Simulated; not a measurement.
Base system: CdTe in the zinc blende structure (space group F-43m, No. 216).

```xyz
2
Lattice="0.0000 3.2788 3.2788 3.2788 0.0000 3.2788 3.2788 3.2788 0.0000" Properties=species:S:1:pos:R:3 pbc="T T T"
Te     4.9182     4.9182     4.9182
Cd     0.0000     0.0000     0.0000
```

The other end (x = 1) is HgTe in the zinc blende structure (space group F-43m, No. 216): 35.49 Å³/atom, gap zero.

Calculations: plane-wave PAW DFT at the r2SCAN level (unnamed code 500 eV), no SOC.

Hg replaces a fraction x of Cd; each row is one arrangement (x, atoms in the cell, starting space group or random), fully relaxed.

One change was made to it. Results:

```tsv
quantity	base	after
mean first-shell distances	–	Cd–Te 2.839 Å (end compound 2.840 Å), Hg–Te 2.846 Å (end compound 2.846 Å)
band gap	1.17 eV	0.29 eV
deviation of the volume from the linear (Vegard-type) interpolation	–	0.0 %
```

### Question
Name the change that was made.
(A) x(Hg) = 0.25, 8 atoms, P-43m
(B) x(Hg) = 0.667, 6 atoms, Imm2
(C) x(Hg) = 0.5, 8 atoms, Cm

### Answer
C, x(Hg) = 0.5, 8 atoms, Cm. For comparison, the band gap in the other runs: x(Hg) = 0.667, 6 atoms, Imm2 gives zero; x(Hg) = 0.25, 8 atoms, P-43m gives 0.69 eV.

These are small ordered cells, not random alloys; other orderings at the same x differ. With Hg and Te present, leaving out spin-orbit coupling can change the band edges. No phonon test of stability was made. All final runs are without spin polarisation. Gaps under 0.05 eV, about the width of the smearing, are given as zero. A zero or small gap of CdHgTe2, HgTe and CdHg2Te3 can be the functional's error rather than a property of the material.
